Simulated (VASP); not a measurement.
# BAs: band gap against strain

BAs (zinc blende, F-43m, 13.332 Å³/atom and stress up to 0.01 GPa in the relaxed cell, cube axes along x, y and z) under an equal strain ε along x and y, with z held. LDA in VASP (plane waves, PAW), 600 eV, 12×12×12 Γ-centred mesh, Gaussian smearing 0.05 eV; ions are relaxed, or left where forces stay under 0.02 eV/Å, within the symmetry of each cell. Gaps are the smallest on the run's k-mesh, which can miss an edge that lies off it, without spin-orbit coupling; in all rows the valence edge lies at Γ and the conduction edge at about 1.1 Å⁻¹ from Γ.

Here s stands for strain and Eg for gap.

```csv
strain (%),gap (eV)
0.00,1.11
0.50,1.04
1.00,0.98
1.50,0.91
3.00,?
```

Taking a straight line for Eg over the 4 complete rows: Means: s 0.75000, Eg 1.010. About the means, the sum of products is -0.16500 and the sum of squares of s is 1.2500; the slope is their ratio. Least squares gives Eg = 1.109 - 0.1320·s. Residuals (row less fit): 0.001, -0.003, 0.003, -0.001; standard error 0.003 (degrees of freedom: 2). Over these rows the gap moves by -13.2 ± 0.3 eV per unit strain.

Problem. What does the fit predict for Eg at s = 3.00, and how far is the calculated value from it?

Solution. Eg = 1.109 - 0.1320 × 3.0 = 0.713 eV. The calculation gives 0.74 eV, 0.027 eV above the prediction (7.3 % of the range of Eg over all five rows, this one included). The row lies outside the fitted rows, so this is an extrapolation. The scatter of the fitted rows lies at the last printed digit.

Spin-orbit coupling is left out, which can shift this property for BAs. Rows are the converged runs of the series near zero and its far end; series whose fitted rows scatter by over a few per cent of the range, as at a crossing or softening among them, aren't shown in this form, nor equations of state whose B0' disagrees with the runs' pressures. Most that stay on the fit to the last digits aren't either.
